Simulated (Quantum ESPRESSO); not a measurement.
Output of a Quantum ESPRESSO run (abridged):

```
     file O.pbe-n-kjpaw_psl.0.1.UPF: wavefunction(s)  2P renormalized
     Message from routine setup:
     using ibrav=0 with symmetry is DISCOURAGED, use correct ibrav instead
     G-vector sticks info
     --------------------
     sticks:   dense  smooth     PW     G-vecs:    dense   smooth      PW
     Sum        5929    2951    811               271873    96087   13795

     bravais-lattice index     =            0
     lattice parameter (alat)  =       9.7304  a.u.
     unit-cell volume          =    1744.0792 (a.u.)^3
     number of atoms/cell      =           24
     number of atomic types    =            2
     number of electrons       =       192.00
     number of Kohn-Sham states=          115
     kinetic-energy cutoff     =      55.0000  Ry
     charge density cutoff     =     440.0000  Ry
     scf convergence threshold =      1.0E-10
     mixing beta               =       0.7000
     number of iterations used =            8  plain     mixing
     Exchange-correlation= SLA  PW   PBX  PBC
                           (   1   4   3   4   0   0   0)

     crystal axes: (cart. coord. in units of alat)
               a(1) = (   1.000000   0.000000   0.000000 )
               a(2) = (   0.000000   1.785587   0.000000 )
               a(3) = (   0.000000   0.000000   1.060204 )

     reciprocal axes: (cart. coord. in units 2 pi/alat)
               b(1) = (  1.000000  0.000000  0.000000 )
               b(2) = (  0.000000  0.560040  0.000000 )
               b(3) = (  0.000000  0.000000  0.943214 )

     ./ti_pbe_v1.4.uspp.F.UPF
     Pseudo is Ultrasoft + core correction, Zval = 12.0
     Using radial grid of  851 points,  6 beta functions with:
     Q(r) pseudized with  6 coefficients,  rinner =    1.000   1.000   1.000
                                                       1.000   1.000

     ./O.pbe-n-kjpaw_psl.0.1.UPF
     Pseudo is Projector augmented-wave + core cor, Zval =  6.0
   [... lines left out ...]
        22        O      tau(  22) = (   0.6833700   0.9115063   0.9024354  )
        23        O      tau(  23) = (   0.1833700   0.9115063   0.6878713  )
        24        O      tau(  24) = (   0.8166300   0.8740804   0.3723332  )

     number of k points=     8  Fermi-Dirac smearing, width (Ry)=  0.0007
                       cart. coord. in units 2pi/alat
        k(    1) = (   0.0000000   0.0000000   0.0000000), wk =   0.1111111
        k(    2) = (   0.0000000   0.0000000   0.3144048), wk =   0.2222222
        k(    3) = (   0.0000000  -0.2800200   0.0000000), wk =   0.1111111
        k(    4) = (   0.0000000  -0.2800200   0.3144048), wk =   0.2222222
        k(    5) = (   0.3333333   0.0000000   0.0000000), wk =   0.2222222
        k(    6) = (   0.3333333   0.0000000   0.3144048), wk =   0.4444444
        k(    7) = (   0.3333333  -0.2800200   0.0000000), wk =   0.2222222
        k(    8) = (   0.3333333  -0.2800200   0.3144048), wk =   0.4444444

     Dense  grid:   271873 G-vectors     FFT dimensions: (  72, 120,  72)

     Smooth grid:    96087 G-vectors     FFT dimensions: (  48,  90,  50)

     Initial potential from superposition of free atoms

     starting charge     183.9996, renormalised to     192.0000

     negative rho (up, down):  9.243E-03 0.000E+00
     Self-consistent Calculation

     iteration #  1     ecut=    55.00 Ry     beta= 0.70
     Davidson diagonalization with overlap
     ethr =  1.00E-02,  avg # of iterations =  2.0

     negative rho (up, down):  1.711E-02 0.000E+00

     total energy              =   -1620.64815464 Ry
     estimated scf accuracy    <       5.14124874 Ry

     iteration #  2     ecut=    55.00 Ry     beta= 0.70
     Davidson diagonalization with overlap
     ethr =  2.68E-03,  avg # of iterations =  6.0

     negative rho (up, down):  6.433E-03 0.000E+00

     total energy              =   -1608.07593641 Ry
     estimated scf accuracy    <     116.93510027 Ry

     iteration #  3     ecut=    55.00 Ry     beta= 0.70
     Davidson diagonalization with overlap
     ethr =  2.68E-03,  avg # of iterations =  5.0

     negative rho (up, down):  6.801E-03 0.000E+00

     total energy              =   -1623.88285554 Ry
     estimated scf accuracy    <       1.35925581 Ry

   [... 9 blocks of this kind left out ...]

     iteration # 13     ecut=    55.00 Ry     beta= 0.70
     Davidson diagonalization with overlap
     ethr =  2.49E-11,  avg # of iterations =  3.9

     negative rho (up, down):  8.764E-03 0.000E+00

     total energy              =   -1623.73378427 Ry
     estimated scf accuracy    <          3.9E-09 Ry

     iteration # 14     ecut=    55.00 Ry     beta= 0.70
     Davidson diagonalization with overlap
     ethr =  2.01E-12,  avg # of iterations =  4.5

     negative rho (up, down):  8.764E-03 0.000E+00
     End of self-consistent calculation

          k = 0.0000 0.0000 0.0000 ( 11999 PWs)   bands (ev):

   -48.2126 -48.2032 -48.1900 -48.1807 -48.1795 -48.1794 -48.1612 -48.1611
   -24.6744 -24.6370 -24.6320 -24.6312 -24.6046 -24.5638 -24.5511 -24.5069
   -24.4843 -24.4680 -24.4673 -24.4571 -24.4464 -24.4349 -24.4292 -24.3937
   -24.3851 -24.3813 -24.3721 -24.3462 -24.3442 -24.3433 -24.3415 -24.3332
    -9.5420  -8.8385  -8.8217  -8.4907  -8.2659  -8.2047  -8.2024  -8.1914
    -8.1106  -8.0907  -8.0102  -8.0049  -8.0033  -7.9245  -7.8156  -7.7374
     3.3952   3.4016   3.7487   3.7664   3.9031   3.9056   3.9958   4.0502
     4.0790   4.3173   4.3208   4.3408   4.3857   4.4486   4.4557   4.7512
     4.8396   4.8618   4.9624   4.9958   5.2063   5.2086   5.5967   5.6184
     5.7267   5.9000   5.9072   6.0831   6.1703   6.1723   6.2711   6.4970
     6.5987   6.7362   6.8364   7.0181   7.0363   7.2706   7.4679   7.5080
     7.5459   7.5595   7.6391   7.7033   7.7573   7.9978   8.0790   8.2524
    10.5456  10.9585  11.1085  11.1142  11.1509  11.1822  11.2700  11.3580
    11.3807  11.5518  11.5590  11.6205  11.8874  11.8927  11.9141  11.9314
    11.9608  12.0969  12.1827

          k = 0.0000 0.0000 0.3144 ( 12058 PWs)   bands (ev):

   -48.2074 -48.2012 -48.1955 -48.1946 -48.1727 -48.1689 -48.1644 -48.1629
   -24.6675 -24.6454 -24.6409 -24.6369 -24.5804 -24.5486 -24.5398 -24.5228
   -24.4953 -24.4775 -24.4687 -24.4665 -24.4479 -24.4317 -24.4298 -24.4091
   -24.3788 -24.3738 -24.3685 -24.3631 -24.3368 -24.3365 -24.3332 -24.3307
    -9.2783  -8.8806  -8.8750  -8.6672  -8.3436  -8.3088  -8.2751  -8.1056
    -8.0740  -8.0448  -8.0079  -7.9469  -7.9110  -7.9092  -7.8600  -7.8068
     3.5770   3.6176   3.6752   3.7063   3.7301   3.7477   3.9664   4.1851
     4.3061   4.3436   4.3461   4.3973   4.4248   4.5400   4.6907   4.8026
     4.9816   4.9934   5.1119   5.1325   5.1526   5.5323   5.5713   5.5803
     5.5957   5.7289   5.8973   6.0370   6.1451   6.2907   6.3908   6.6412
     6.6555   6.6647   6.7179   6.8845   6.8876   7.1979   7.2049   7.2646
     7.2913   7.3092   7.4148   7.6242   7.6253   7.6772   7.8026   7.9186
   [... lines left out ...]
     the Fermi energy is     8.6598 ev
!    total energy              =   -1623.73378427 Ry
   [... lines left out ...]
     atom   13 type  2   force =    -0.00065069    0.00056153   -0.00157712
     atom   14 type  2   force =     0.00065069   -0.00056153    0.00157712
     atom   15 type  2   force =     0.00065069   -0.00056153   -0.00157712
     atom   16 type  2   force =    -0.00065069    0.00056153    0.00157712
     atom   17 type  2   force =    -0.00150769   -0.00329482    0.00128378
     atom   18 type  2   force =     0.00150769    0.00329482   -0.00128378
     atom   19 type  2   force =     0.00150769    0.00329482    0.00128378
     atom   20 type  2   force =    -0.00150769   -0.00329482   -0.00128378
     atom   21 type  2   force =    -0.00150769    0.00329482   -0.00128378
     atom   22 type  2   force =     0.00150769   -0.00329482    0.00128378
     atom   23 type  2   force =     0.00150769   -0.00329482   -0.00128378
     atom   24 type  2   force =    -0.00150769    0.00329482    0.00128378

     Total force =     0.016213     Total SCF correction =     0.000017

     negative rho (up, down):  8.764E-03 0.000E+00
          total   stress  (Ry/bohr**3)                   (kbar)     P=       34.81
   0.00024016   0.00000000   0.00000000           35.33        0.00        0.00
   0.00000000   0.00023386   0.00000000            0.00       34.40        0.00
   0.00000000   0.00000000   0.00023596            0.00        0.00       34.71

   JOB DONE.
```

### Question
Reconstruct the input of this run.

### Answer
Other spellings and defaults could give the same log, and not every line can be read from it. The input that was run (DFT, PBE, plane waves, SSSP 1.1.2 efficiency (PBE) pseudopotentials):

```fortran
&control
    calculation = 'scf'
    prefix = 'run'
    outdir = './out'
    pseudo_dir = './'
    tprnfor = .true.
    tstress = .true.
/
&system
    ibrav = 0
    nat = 24
    ntyp = 2
    ecutwfc = 55
    ecutrho = 440
    occupations = 'smearing'
    smearing = 'fermi-dirac'
    degauss = 0.000734986
/
&electrons
    conv_thr = 1.0d-10
/
ATOMIC_SPECIES
Ti    47.8670  ti_pbe_v1.4.uspp.F.UPF
O     15.9990  O.pbe-n-kjpaw_psl.0.1.UPF
CELL_PARAMETERS angstrom
   5.1491200000     0.0000000000     0.0000000000
   0.0000000000     9.1942000000     0.0000000000
   0.0000000000     0.0000000000     5.4591200000
ATOMIC_POSITIONS angstrom
Ti    0.7101151392    3.4113240260    2.1977325296
Ti    4.4390048608    5.7828759740    3.2613874704
Ti    1.8644448608    5.7828759740    4.9272925296
Ti    3.2846751392    3.4113240260    0.5318274704
Ti    3.2846751392    1.1857759740    3.2613874704
Ti    1.8644448608    8.0084240260    2.1977325296
Ti    4.4390048608    8.0084240260    0.5318274704
Ti    0.7101151392    1.1857759740    4.9272925296
O     2.3928475552    2.4797676820    2.1290022088
O     2.7562724448    6.7144323180    3.3301177912
O     0.1817124448    6.7144323180    4.8585622088
O     4.9674075552    2.4797676820    0.6005577912
O     4.9674075552    2.1173323180    3.3301177912
O     0.1817124448    7.0768676820    2.1290022088
O     2.7562724448    7.0768676820    0.6005577912
O     2.3928475552    2.1173323180    4.8585622088
O     4.2049258656    0.0963552160    4.6467483528
O     0.9441941344    9.0978447840    0.8123716472
O     3.5187541344    9.0978447840    1.9171883528
O     1.6303658656    0.0963552160    3.5419316472
O     1.6303658656    4.5007447840    0.8123716472
O     3.5187541344    4.6934552160    4.6467483528
O     0.9441941344    4.6934552160    3.5419316472
O     4.2049258656    4.5007447840    1.9171883528
K_POINTS automatic
3 2 3  0 0 0
```

The starting cell comes from a database of computed structures (which also holds hypothetical and non-ambient phases and stackings), without a prior relaxation at this level. With a pressure of about 3 GPa the cell is away from its equilibrium volume at this level.
